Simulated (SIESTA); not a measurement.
SIESTA run on SrB6 (Pm-3m, 7 atoms in the cell): relaxation of cell and atoms.

Method of the run: GGA PBEsol, numerical atomic orbitals TZP, PseudoDojo PBEsol standard norm-conserving potentials (rewritten from UPF to PSML) (SIESTA).

```
CELL_PARAMETERS angstrom
      4.19021     0.00000     0.00000
      0.00000     4.19021     0.00000
      0.00000     0.00000     4.19021
ATOMIC_POSITIONS crystal
  Sr 0.00000 0.00000 0.00000
  B  0.20314 0.50000 0.50000
  B  0.79686 0.50000 0.50000
  B  0.50000 0.20314 0.50000
  B  0.50000 0.79686 0.50000
  B  0.50000 0.50000 0.20314
  B  0.50000 0.50000 0.79686
```

Reference input (self-consistent single point, DFT, GGA PBEsol, numerical atomic orbitals TZP, PseudoDojo PBEsol standard norm-conserving potentials (rewritten from UPF to PSML)): XC.functional = GGA; XC.authors = PBEsol; potentials = PseudoDojo PBEsol standard; PAO.BasisSize = TZP; PAO.EnergyShift = 0.01 Ry; MeshCutoff = 300 Ry; kgrid.MonkhorstPack = 5 5 5; OccupationFunction = FD; ElectronicTemperature = 0.05 eV; MaxSCFIterations = 150; SCF.Mixer.Method = Pulay; SCF.Mixer.Weight = 0.2. This run's input differs from it in these lines:

```diff
@@ -46,2 +46,7 @@
 Diag.ParallelOverK           true
+MD.TypeOfRun                 CG
+MD.Steps                     40
+MD.MaxForceTol               0.02 eV/Ang
+MD.VariableCell              true
+MD.MaxStressTol              0.05 GPa
 WriteForces                  true
```

Log, with long lists cut:

```
        iscf     Eharris(eV)        E_KS(eV)     FreeEng(eV)     dDmax    Ef(eV) dHmax(eV)
   scf:    1    -1380.829182    -1408.359933    -1408.359933  1.803281 -7.399040  6.061975
   scf:    2    -1411.350890    -1409.959218    -1409.959219  0.104555 -6.975455  3.867333
   scf:    3    -1411.331527    -1410.889484    -1410.889750  0.242966 -6.375189  0.421899
   scf:    4    -1410.911046    -1410.908527    -1410.908667  0.023286 -6.368856  0.260589
   scf:    5    -1410.919961    -1410.915540    -1410.915756  0.020937 -6.330882  0.037460
   scf:    6    -1410.915862    -1410.915787    -1410.916038  0.005378 -6.325382  0.005535
   scf:    7    -1410.915757    -1410.915773    -1410.916028  0.000922 -6.324842  0.010120
   scf:    8    -1410.915809    -1410.915795    -1410.916043  0.001284 -6.326957  0.000365
   scf:    9    -1410.915795    -1410.915795    -1410.916043  0.000038 -6.326924  0.000067
mix: Pulay -- inversion failed, > SVD [rank/size] 4 / 7
   scf:   10    -1410.915795    -1410.915795    -1410.916043  0.000006 -6.326917  0.000004
SCF Convergence by DM+H criterion
max |DM_out - DM_in|         :     0.0000062931
max |H_out - H_in|      (eV) :     0.0000044826
SCF cycle converged after 10 iterations

Using DM_out to compute the final energy and forces

siesta: E_KS(eV) =            -1410.9158

siesta: E_KS - E_eggbox =     -1410.9158

siesta: Atomic forces (eV/Ang):
     1   -0.000000   -0.000000    0.000000
     2    0.001927   -0.000000    0.000000
     3   -0.001927   -0.000000    0.000000
     4   -0.000000    0.001927    0.000000
     5   -0.000000   -0.001927    0.000000
     6   -0.000000   -0.000000    0.001927
     7   -0.000000   -0.000000   -0.001927
   Tot    0.000000   -0.000000    0.000000
   Max    0.001927
   Res    0.001030    sqrt( Sum f_i^2 / 3N )
   Max    0.001927    constrained

   [... lines left out ...]
siesta: Pressure (static):         40.48764344  kBar
siesta: Pressure (total):         40.48764344  kBar
No target stress found, assuming hydrostatic MD.TargetPressure.
Target stress (kBar)
outcell: Cell volume (Ang**3)        :     75.3901
        iscf     Eharris(eV)        E_KS(eV)     FreeEng(eV)     dDmax    Ef(eV) dHmax(eV)
siesta: Pressure (static):         -0.15278962  kBar
siesta: Pressure (total):         -0.15278962  kBar
outcell: Cell volume (Ang**3)        :     75.3901
siesta: FreeEng =     -1410.938536
   [... lines left out ...]
siesta:     0.000095    0.000000    0.000000
siesta:     0.000000    0.000095    0.000000
siesta:     0.000000    0.000000    0.000095

siesta: Cell volume =         75.390090 Ang**3

siesta: Pressure (static):
siesta:                Solid            Molecule  Units
siesta:          -0.00000104         -0.00000266  Ry/Bohr**3
siesta:          -0.00009536         -0.00024377  eV/Ang**3
siesta:          -0.15278962         -0.39056828  kBar
```

The run converged. 

Summary of the result:
```
Item                                                                                                                    Result
------------------------------------------------  ----------------------------------------------------------------------------
Free energy E − TS                                                                                               -1410.9385 eV
Top of the valence band (on the code's own zero)                                                                      -6.51 eV
Gap on the k-point mesh                                                                                                0.63 eV
Pressure                                                                                                             -0.02 GPa
Largest force (vector length)                                                                                       0.004 eV/Å
Final cell                                        a = 4.2245 Å, b = 4.2245 Å, c = 4.2245 Å, α = 90.00°, β = 90.00°, γ = 90.00°
Final volume per atom                                                                                                 10.77 Å³
Relaxation steps                                                                                                             5
```

The starting cell comes from a database of computed structures (which also holds hypothetical and non-ambient phases and stackings), without a prior relaxation at this level. The 5 × 5 × 5 mesh, centred on Γ, misses the X point, where the band edges of SrB6 lie, so the gap on the mesh is too large and isn't the gap of the material at this level. Values carry the incompleteness of an atom-centred basis. The basis of the alkali or alkaline-earth atoms may lack their empty d shell, which can raise the gap.

Cost on one core of a shared machine: roughly 3 min.
